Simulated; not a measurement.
## A computed series for BaTiO3: response to strain

The parent structure is BaTiO₃ (space group P4mm, No. 99; a = 3.972 Å, c = 4.113 Å). Axes: x, y, z lie along a, b, c of the conventional cell.

Strains are applied to the cell and any free atomic positions relax; under biaxial strain the out-of-plane vector relaxes too; under stress the whole cell relaxes.

Computed with r2SCAN (PAW, no SOC).

Notes on the quantities. energy relative to the base: free energy F; pressure: mean of the normal stresses, compression positive.

```tsv
change	energy relative to the base	gap character	smallest direct gap	pressure
base	0 meV/atom	indirect, A → Γ	2.70 eV	0.00 GPa
biaxial strain −0.81 %, plane normal [001], relaxed out of plane	+1.5 meV/atom	indirect, A → Γ	2.80 eV	1.55 GPa
biaxial strain −0.56 %, plane normal [001], relaxed out of plane	+0.7 meV/atom	indirect, A → Γ	2.77 eV	1.07 GPa
isotropic strain −2.12 %	+26 meV/atom	indirect, A → Γ	2.65 eV	10.98 GPa
isotropic strain −0.31 %	+0.5 meV/atom	indirect, A → Γ	2.70 eV	1.37 GPa
uniaxial strain ε_xx = +0.43 %	+0.2 meV/atom	indirect, R → Γ	2.69 eV	-0.72 GPa
uniaxial strain ε_yy = +4.80 %	+24 meV/atom	indirect, R → Γ	2.59 eV	-6.51 GPa
uniaxial stress, 3 GPa compression along z	+3.1 meV/atom	indirect, A → Γ	2.52 eV	–
```

This is the tetragonal ferroelectric phase, not the rhombohedral one found at low temperature. Symmetry keeps the polarisation along z in every row, so it could not rotate into the plane, as it would be likely to do at +4.80 % along y, where b is longer than c. Stability against such distortions was not tested. All final runs are without spin polarisation. Labels are those of the standard path for the cell's own space group: A in the tetragonal cells and R in the orthorhombic ones are the same point, (½, ½, ½), so the valence-band maximum doesn't move.
